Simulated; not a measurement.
# GaSe: response to strain

Base system: GaSe in the beta-GaS type structure (space group P6_3/mmc, No. 194; a = 3.753 Å, c = 16.118 Å; layered, stacked along the Cartesian z axis). Axes: x lies along a and z along c of the hexagonal cell.

Strains are applied to the cell and any free atomic positions relax; under biaxial strain the out-of-plane vector relaxes too.

Method: r2SCAN+rVV10/PAW, no spin-orbit coupling, earlier PAW set.

Notes on the quantities. pressure: mean of the normal stresses, compression positive.

| variant | band gap | volume per atom | pressure | gap character |
|---|---|---|---|---|
| base | 1.47 eV | 24.57 Å³ | 0.00 GPa | direct at Γ |
| biaxial strain −0.88 %, plane normal [001], relaxed out of plane | 1.58 eV | 24.26 Å³ | 0.78 GPa | indirect, Γ → M |
| biaxial strain +1.48 %, plane normal [001], relaxed out of plane | 1.11 eV | 25.10 Å³ | -1.16 GPa | direct at Γ |
| isotropic strain −0.94 % | 1.47 eV | 23.89 Å³ | 1.15 GPa | indirect, Γ → M |
| uniaxial strain ε_yy = −0.83 % | 1.48 eV | 24.37 Å³ | 0.41 GPa | indirect, Γ → Y |
| uniaxial strain ε_yy = +3.09 % | 1.14 eV | 25.33 Å³ | -1.31 GPa | direct at Γ |
| uniaxial strain ε_zz = −5.63 % | 1.03 eV | 23.19 Å³ | 1.74 GPa | indirect, Γ → M |
| uniaxial strain ε_zz = −1.25 % | 1.39 eV | 24.27 Å³ | 0.27 GPa | – |

Gaps are Kohn–Sham eigenvalue differences; semilocal functionals usually give less than the measured gap. Stability against distortions was not tested. k-point labels follow each cell's own Brillouin zone.
